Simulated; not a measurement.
A 96-atom cell of C on the N site in wurtzite GaN, charge −1, off equilibrium (a step of a relaxation). Method: PBE, PAW (plane waves to 420 eV). 2×2×2 shifted k-points, no spin polarisation. The relaxation began from host sites, with small random moves. Other starts of this defect can end lower.

```
96
Lattice="9.655 0.000 0.000 0.000 11.149 0.000 0.000 0.000 10.486" Properties=species:S:1:pos:R:3 pbc="T T T"
Ga     0.013     1.801     5.252
Ga     0.019     3.666     2.645
Ga     1.609     0.973     2.661
Ga     1.614     4.643     5.234
C     -0.047     1.822     1.981
N      0.014     3.771     4.574
N      1.596     0.871     4.588
N      1.620     4.673     1.921
Ga     0.014     1.894    10.438
Ga    -0.007     3.722     7.862
Ga     1.615     0.934     7.868
Ga     1.588     4.701    10.492
N     -0.005     1.865     7.218
N     -0.019     3.748     9.885
N      1.621     0.988     9.832
N      1.604     4.644     7.224
Ga     0.005     7.440     5.239
Ga     0.029     9.238     2.621
Ga     1.602     6.509     2.620
Ga     1.602    10.217     5.246
N     -0.004     7.427     1.967
N     -0.002     9.288     4.603
N      1.615     6.505     4.601
N      1.651    10.207     1.933
Ga    -0.001     7.426    10.478
Ga    -0.003     9.296     7.856
Ga     1.601     6.507     7.865
Ga     1.553    10.223    10.505
N     -0.003     7.424     7.215
N     -0.008     9.287     9.839
N      1.606     6.499     9.831
N      1.605    10.222     7.224
Ga     3.217     1.867     5.241
Ga     3.221     3.749     2.670
Ga     4.827     0.923     2.627
Ga     4.836     4.645     5.238
N      3.190     1.811     1.949
N      3.225     3.723     4.594
N      4.826     0.920     4.593
N      4.827     4.637     1.973
Ga     3.219     1.834    10.539
Ga     3.216     3.711     7.856
Ga     4.834     0.930     7.856
Ga     4.836     4.647    10.480
N      3.214     1.853     7.210
N      3.215     3.719     9.846
N      4.822     0.933     9.832
N      4.824     4.641     7.210
Ga     3.217     7.433     5.250
Ga     3.211     9.294     2.617
Ga     4.827     6.507     2.628
Ga     4.822    10.226     5.238
N      3.212     7.430     1.979
N      3.220     9.282     4.594
N      4.830     6.495     4.592
N      4.827    10.227     1.968
Ga     3.210     7.434    10.488
Ga     3.211     9.296     7.862
Ga     4.835     6.502     7.858
Ga     4.826    10.211    10.482
N      3.218     7.431     7.207
N      3.211     9.289     9.834
N      4.821     6.505     9.833
N      4.819    10.221     7.218
Ga     6.438     1.853     5.234
Ga     6.390     3.679     2.626
Ga     8.016     0.951     2.573
Ga     8.041     4.653     5.242
N      6.484     1.823     1.961
N      6.431     3.723     4.594
N      8.021     0.898     4.639
N      8.022     4.629     1.921
Ga     6.451     1.813    10.447
Ga     6.430     3.714     7.858
Ga     8.039     0.929     7.858
Ga     8.088     4.603    10.488
N      6.433     1.854     7.210
N      6.442     3.709     9.835
N      8.069     0.930     9.894
N      8.052     4.642     7.222
Ga     6.432     7.430     5.235
Ga     6.446     9.291     2.619
Ga     8.040     6.498     2.623
Ga     8.048    10.221     5.250
N      6.436     7.424     1.976
N      6.434     9.296     4.602
N      8.041     6.507     4.601
N      8.030    10.278     1.973
Ga     6.445     7.435    10.481
Ga     6.439     9.284     7.857
Ga     8.051     6.510     7.859
Ga     8.079    10.189    10.445
N      6.431     7.433     7.209
N      6.444     9.296     9.839
N      8.049     6.505     9.847
N      8.050    10.225     7.210
```

Q: Which atoms (counted from 1) feel the largest forces, and how much energy is released by the end of this relaxation?

A: 
| atom | Fx | Fy | Fz | size (eV/Å) |
|---|---|---|---|---|
| N69 | -2.21 | 0.68 | -0.14 | 2.32 |
| Ga9 | 0.00 | -0.27 | 2.00 | 2.02 |
| N88 | 0.18 | -1.93 | -0.19 | 1.95 |
| N14 | 0.89 | -0.02 | -1.73 | 1.94 |
| N37 | 1.11 | 0.89 | 1.24 | 1.88 |
Relaxation lowers the energy by 1.26 eV.
